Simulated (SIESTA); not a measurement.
**A short convergence ladder for HfAu (P4/nmm, 4 atoms in the cell)**

```yaml
crystal:
  lattice:
    - [3.46644, 0.00000, 0.00000]
    - [0.00000, 3.46644, 0.00000]
    - [0.00000, 0.00000, 6.28892]
  atoms:
    - { symbol: Hf, position: [0.00000, 0.50000, 0.85158] }
    - { symbol: Hf, position: [0.50000, 0.00000, 0.14842] }
    - { symbol: Au, position: [0.00000, 0.50000, 0.37143] }
    - { symbol: Au, position: [0.50000, 0.00000, 0.62857] }
```

Base method: LDA PW92, numerical atomic orbitals DZP, PseudoDojo LDA standard norm-conserving potentials (rewritten from UPF to PSML) in SIESTA.

Base settings: XC.functional = LDA; XC.authors = PW92; potentials = PseudoDojo LDA standard; PAO.BasisSize = DZP; PAO.EnergyShift = 0.005 Ry; MeshCutoff = 400 Ry; kgrid.MonkhorstPack = 5 5 3; OccupationFunction = FD; ElectronicTemperature = 1160.45 K; MaxSCFIterations = 150.

Core times come from one kind of shared machine, to one figure; runs under 30 s give none.

**The force threshold of a relaxation**

On HfAu (P4mm, 4 atoms in the cell): one atom moved by 0.15 angstrom.

In this ladder: MD.TypeOfRun = Broyden; MD.Steps = 40.

The mesh stays at the base's, so the ladder's end is converged at best in this setting alone.

Rows with equal step counts and equal forces left did the same work, so the differences between their core times are noise of the shared machine. That noise is as large as any trend in the column: read the cost from the number of relaxation steps.

| MD.MaxForceTol | largest force left (eV/Å) | relaxation steps | core time / last (rough) |
|---|---|---|---|
| 0.2 eV/Ang | 0.0630 | 4 | 0.4 |
| 0.1 eV/Ang | 0.0630 | 4 | 0.5 |
| 0.05 eV/Ang | 0.0137 | 5 | 1.0 |
| 0.03 eV/Ang | 0.0137 | 5 | 0.5 |
| 0.02 eV/Ang | 0.0137 | 5 | 1 |
| 0.01 eV/Ang | 0.0084 | 6 | 0.6 |
| 0.005 eV/Ang | 0.0004 | 7 | 1 |
| 0.002 eV/Ang | 0.0004 | 7 | 0.7 |
| 0.001 eV/Ang | 0.0004 | 7 | 1 |

Coarsest MD.MaxForceTol that holds the largest force left within 0.005 eV/Å of the last step, with all finer ones: 0.005 eV/Ang; the step before is off by 0.0080 eV/Å.

On the base run: the starting cell comes from a database of computed structures (which also holds hypothetical and non-ambient phases and stackings), without a prior relaxation at this level. Its lattice was rescaled by up to half a per cent. Values carry the incompleteness of an atom-centred basis. In the base run, with a pressure of about -8 GPa the cell is away from its equilibrium volume at this level. Without a gap this mesh is coarse (it stands for a supercell whose shortest vector is 17 Å).
